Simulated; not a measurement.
**Cl on the 1x1 (111) surface of fcc Cu, one in a 2x1 cell, started at the site 'top Cu'**

Computed with PBE (plane waves to 420 eV, PAW).

Slab: 9 atoms, 6.2 Å thick at the start under the adsorbate (thin: gaps and levels are the slab's own); k 6x12x1, smearing 0.1 eV, dipole-corrected; 4 atoms held, the rest relaxed; start symmetry kept, larger cells not searched; half a monolayer, with Cl in crowded rows only one Cu–Cu spacing apart, so the adsorption energy isn't that of an isolated Cl; no spin, no spin-orbit, no U, no dispersion correction. At the end it is bonded to Cu. In PBE it is, or lies within 0.03 eV of, the lowest of the starts that converged.

```json
{
 "adsorption energy against ½ Cl2(g)": "-0.75 eV",
 "work_function_of_the_top_face": "5.79 eV",
 "change_of_the_work_function": "1.02 eV",
 "change_of_the_step_from_the_bottom_to_the_top_vacuum_level_against_the_clean_slab": "0.94 eV",
 "energy_released_by_relaxation": "0.033 eV",
 "height of the binding atom over the mean of the host atoms within 0.3 Å of the top one": "2.342 Å",
 "nearest host atoms of the binding atom (each atom of the cell counted once, at its nearest periodic image)": "Cu at 2.29 Å, Cu at 3.51 Å, Cu at 4.63 Å",
 "largest_move_of_a_host_atom": "0.06 Å",
 "cost": "around 100 core-seconds (rough)"
}
```

A negative adsorption energy means that the adsorbate is more stable on the surface than in its reference.
